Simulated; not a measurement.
DFT, PBE, plane waves, the program's default PAW files: HgI2 (from the phase in space group 137, mp-568742) (I16Hg8), 24 atoms. Basis and mesh were picked for this test and aren't claimed converged.

```json
{
 "cell": "8.99, 8.99, 12.71 Å; 90, 90, 90°",
 "task": "single point",
 "k mesh": "2×2×2",
 "hamiltonian.xc": "pbe",
 "kind_of_files": "paw",
 "scf.occupations.method": "fermi_dirac",
 "scf.occupations.width": "0.05 eV",
 "output.forces": "true",
 "binding of workers (--pin)": "off",
 "k-point pools (--kpoint-pools)": "1",
 "memory maximum (--max-ram)": "8GiB",
 "accuracy": "medium (default)",
 "basis.precision": "auto (default)",
 "basis.xc_grid": "2 (default)",
 "scf.mixing.algorithm": "auto (default)",
 "scf.mixing.preconditioner": "auto (default)",
 "scf.convergence.dr2_threshold": "1e-06 (default)",
 "scf.lower_state_search": "light (default)",
 "k-points after symmetry": "6",
 "bands_at_the_start": "240",
 "electrons": "432",
 "plane waves at Γ": "20039",
 "cutoff (eV)": "420",
 "FFT grid": "64×64×90",
 "symmetry_operations": "16"
}
```

One run each.

All on 4 threads. Base settings, kept where nothing else is said: scf.eigensolver.kind = auto (default), scf.eigensolver.mixed_precision = false (default), scf.eigensolver.cushion = auto (default), scf.eigensolver.full_accuracy = false (default), scf.algorithm = auto (default) (scf.eigensolver.max_subspace_factor, scf.eigensolver.real_solve not set). The settings tried:
- scf.eigensolver.kind = davidson, scf.eigensolver.mixed_precision = true
- scf.eigensolver.kind = davidson, scf.eigensolver.cushion = true
- scf.eigensolver.kind = davidson, scf.eigensolver.max_subspace_factor = 2
- scf.eigensolver.kind = davidson
- scf.eigensolver.kind = davidson, scf.eigensolver.max_subspace_factor = 6
- scf.eigensolver.real_solve = false
- scf.algorithm = direct_min
- the base settings
- scf.algorithm = density_mixing
- scf.eigensolver.full_accuracy = true
- scf.eigensolver.mixed_precision = true

**Question.** Predict which of these converge in the fewest applications of H to a band.

**Answer.** Fewest applications of H to a band, with those close behind: scf.eigensolver.real_solve = false (19144); the base settings (19200); scf.algorithm = density_mixing (19200). Most among those that reach the base run's result: scf.algorithm = direct_min (77939). All converged. In the base run the program took: scf.mixing.algorithm MSR1, scf.eigensolver.kind band_cg, --slots 4.

```
setting                                                                   applications of H to a band  SCF iterations        end
------------------------------------------------------------------------  ---------------------------  --------------  ---------
scf.eigensolver.real_solve = false                                                              19144               6  converged
the base settings                                                                               19200               6  converged
scf.algorithm = density_mixing                                                                  19200               6  converged
scf.eigensolver.kind = davidson, scf.eigensolver.max_subspace_factor = 6                        29393               6  converged
scf.eigensolver.kind = davidson, scf.eigensolver.mixed_precision = true                         29513               6  converged
scf.eigensolver.mixed_precision = true                                                          29513               6  converged
scf.eigensolver.kind = davidson                                                                 29576               6  converged
scf.eigensolver.kind = davidson, scf.eigensolver.cushion = true                                 31565               6  converged
scf.eigensolver.kind = davidson, scf.eigensolver.max_subspace_factor = 2                        33198               6  converged
scf.eigensolver.full_accuracy = true                                                            46980               6  converged
scf.algorithm = direct_min                                                                      77939               7  converged
```

An iteration's cost differs between solvers, so these counts don't give the time.

Keys are those of the program.
